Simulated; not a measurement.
The parent structure is TaS2 in the CdI2 type structure (space group P-3m1, No. 164; a = 3.3686 Å, c = 5.9477 Å; layered, stacked along the Cartesian z axis; relaxed with 0.1 eV smearing). Axes: x lies along a and z along c of the hexagonal cell.

The values are results of DFT with r2SCAN+rVV10, PAW potentials and a 500 eV plane-wave cutoff, no spin-orbit coupling, not measurements.

For the base:

| Item | Value |
|---|---|
| Shortest interatomic distance | 2.467 Å |

It is then changed as follows: biaxial strain −0.88 %, plane normal [001], relaxed out of plane (Cartesian); in-plane vectors clamped, the third vector and the atoms free.

Q: Predict the new out-of-plane strain, shortest interatomic distance and in-plane stress.

A: The out-of-plane strain comes out as +0.45 %; the shortest interatomic distance drops by 0.005 Å to 2.462 Å; the mean in-plane stress (compression positive) amounts to +1.9 GPa.

No phonon test of stability was made. All final runs are without spin polarisation. An odd electron count without spin: TaS2.
